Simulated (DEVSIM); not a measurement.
System: Au/Ta2O5/n-GaAs capacitor, at 300 K.

Layer 1 from the left is Ta2O5, thickness (nm) 21.0. Layer 2 from the left is GaAs, thickness (nm) 16000, Nd (cm⁻³) 8e14.

Metal gate on the left, work function 5.1 eV. Fixed charge at the semiconductor interface -4.8e11 cm⁻² (in units of +e); no interface traps.

This is a model device: material constants are rounded textbook-type values typed into the input, and sizes, dopings and lifetimes were drawn at random. Values at 300 K.

Ta2O5: gap (eV) 4.4, affinity (eV) 3.3, permittivity 24. GaAs: gap (eV) 1.424, affinity (eV) 4.07, permittivity 12.9, Nc (cm⁻³) 4.7e17, Nv (cm⁻³) 9e18.

Model (solved in DEVSIM): 1D Poisson equation in equilibrium, Boltzmann statistics, complete ionisation; no quantum confinement or tunnelling. Metal contacts follow the ideal Schottky-Mott rule: no Fermi-level pinning, no interface dipoles.

**Question.** What does the simulation give for the minimum of the low-frequency capacitance, the threshold voltage (band bending 2φF), the flat-band voltage?

**Answer.** minimum of the low-frequency capacitance 0.00918 μF/cm²; threshold voltage (band bending 2φF) -0.09 V; flat-band voltage 0.94 V.
